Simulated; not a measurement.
## PbTiO3, pressure series

Take PbTiO$_{3}$ in the cubic perovskite structure (space group Pm-3m, No. 221; a = 3.967 Å) as the base.

Cell and atoms are relaxed at each pressure.

Level of theory: plane-wave PAW DFT at the PBE level (unnamed code 420 eV), without spin-orbit coupling, earlier PAW set.

```tsv
pressure (GPa)	volume per atom (Å³/atom)
-2	12.630
-1	12.554
0	12.481
3	12.275
15	11.597
30	10.963
50	10.326
75	?
100	9.259
```

**Question.** Fit the third-order Birch–Murnaghan form P(V) = (3B₀/2)[(V₀/V)^(7/3) − (V₀/V)^(5/3)]·[1 + (3/4)(B₀′ − 4)((V₀/V)^(2/3) − 1)] (squares taken in P) to the rows shown and predict the withheld row.

**Answer.** Least squares on the printed values gives V₀ = 12.481 Å³/atom, B₀ = 175 GPa, B₀′ = 4.3; this predicts 9.725 Å³/atom, and the run gives 9.727 Å³/atom, 0.002 higher.

Load acts through the strain it causes; cell and atoms are relaxed under it. Stability against distortions was not tested. Competing high-pressure phases were not computed. All final runs are without spin polarisation. Many cubic perovskites are stable only at high temperature; tilts and polar distortions were not tested. This is not the structure that PbTiO3 has at room temperature and ambient pressure.
